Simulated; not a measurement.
The reference is GeO2 in the rutile structure (space group P4_2/mnm, No. 136).

```
GeO2
1.0
    4.41054     0.00000     0.00000
    0.00000     4.41054     0.00000
    0.00000     0.00000     2.87016
Ge O
2 4
Direct
  0.00000   0.00000   0.00000
  0.50000   0.50000   0.50000
  0.30600   0.30600   0.00000
  0.80600   0.19400   0.50000
  0.19400   0.80600   0.50000
  0.69400   0.69400   0.00000
```

Cartesian axes are those of the cell as printed.

Calculations: Kohn–Sham DFT with the r2SCAN functional, run with PAW and 500 eV plane waves, scalar-relativistic without spin-orbit coupling.

The change: strain tensor (xx, yy, zz, yz, xz, xy) = (+0.87, −0.03, +0.87, −0.97, −0.07, +1.81) %, atoms relaxed at fixed cell.

Q: Estimate the effect on the stress.

A: The stress (xx, yy, zz, yz, xz, xy; compression positive) amounts to (-3.62, -2.28, -6.03, 2.92, 0.09, -8.95) GPa.

Q: What happens to the largest internal atomic displacement?

A: The largest internal atomic displacement is 0.012 Å.

Q: Estimate the effect on the energy relative to the base.

A: The energy rises by 14 meV/atom.

Stability against distortions was not tested.
